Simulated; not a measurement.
# ZnS: response to strain

The parent structure is ZnS in the wurtzite structure (space group P6_3mc, No. 186).

```
ZnS
1.0
    3.84514     0.00000     0.00000
   -1.92257     3.32999     0.00000
    0.00000     0.00000     6.30573
Zn S
2 2
Cartesian
  1.92257   1.11000   6.30480
  0.00000   2.21999   3.15193
  1.92257   1.11000   3.94327
  0.00000   2.21999   0.79041
```

Cartesian axes are those of the cell as printed.

Strains are applied to the cell and any free atomic positions relax; under biaxial strain the out-of-plane vector relaxes too.

The values are results of PBE (PAW; 420 eV plane waves; no spin-orbit coupling), earlier PAW set, not measurements.

Notes on the quantities. pressure: mean of the normal stresses, compression positive.

```tsv
case	shortest interatomic distance	pressure	electron mass	band gap
base	2.357 Å	0.00 GPa	0.16 mₑ along c, 0.18 mₑ across (at Γ)	2.07 eV
biaxial strain −2.15 %, plane normal [001], relaxed out of plane	2.330 Å	2.22 GPa	0.15 mₑ out of plane, 0.19 mₑ in plane (at Γ)	2.09 eV
biaxial strain +0.45 %, plane normal [001], relaxed out of plane	2.363 Å	-0.43 GPa	0.16 mₑ along k, 0.18 mₑ across (at Γ)	2.06 eV
biaxial strain +0.59 %, plane normal [001], relaxed out of plane	2.364 Å	-0.56 GPa	0.16 mₑ out of plane, 0.18 mₑ in plane (at Γ)	2.06 eV
biaxial strain +3.15 %, plane normal [001], relaxed out of plane	2.369 Å	-2.72 GPa	0.16 mₑ (at Γ)	1.85 eV
isotropic strain −1.69 %	2.318 Å	3.96 GPa	0.16 mₑ along c, 0.19 mₑ across (at Γ)	2.30 eV
uniaxial strain ε_xx = +4.55 %	2.380 Å	-2.77 GPa	0.17 mₑ along y, 0.16 mₑ across (at Γ)	1.84 eV
uniaxial strain ε_yy = −3.50 %	2.322 Å	2.59 GPa	0.18 mₑ along x, 0.20 mₑ along y, 0.15 mₑ along z (at Γ)	2.09 eV
uniaxial strain ε_zz = −1.08 %	2.348 Å	0.79 GPa	0.16 mₑ along z, 0.18 mₑ across (at Γ)	2.15 eV
tensor shear ε_xy = +3.10 %	2.345 Å	0.00 GPa	–	1.92 eV
```

Effective masses come from finite differences of ±0.01 Å⁻¹. Along k means along the line from Γ to the band edge. No phonon test of stability was made.
